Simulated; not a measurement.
For Si3P4 (model structure, started from the beta Si3N4 type, P6₃/m, No. 176, 14 atoms in the cell), PBE (PAW) gives:

| Quantity | Result |
|---|---|
| lattice constant a | 9.794 Å |
| c axis length | 3.677 Å |
| cohesive energy | 3.87 eV/atom |
| band gap | 0.02 eV |

Task: What does r²SCAN (plane waves, PAW) give for the same quantities?

Result: 
- lattice constant a: 9.767 Å (drops by 0.3 %)
- lattice parameter c: 3.643 Å (decreases by 0.9 %)
- cohesive energy: 3.88 eV/atom (hardly moves)
- band gap: 0.19 eV (increases by 0.17 eV)

Changes are worked out from the printed values.

Unless a cell is named, each level is at its own relaxed cell (PBE 21.82, r²SCAN 21.50 Å³/atom).

Density-functional gaps are differences of (generalised) Kohn–Sham levels.

The program's density-functional and Hartree–Fock values are scalar-relativistic unless marked +SOC, with PAW data made under PBE.

A model structure was made by putting elements into a prototype or built by hand; it is no filed structure, need not be a known phase, and can be a saddle point held by its symmetry.
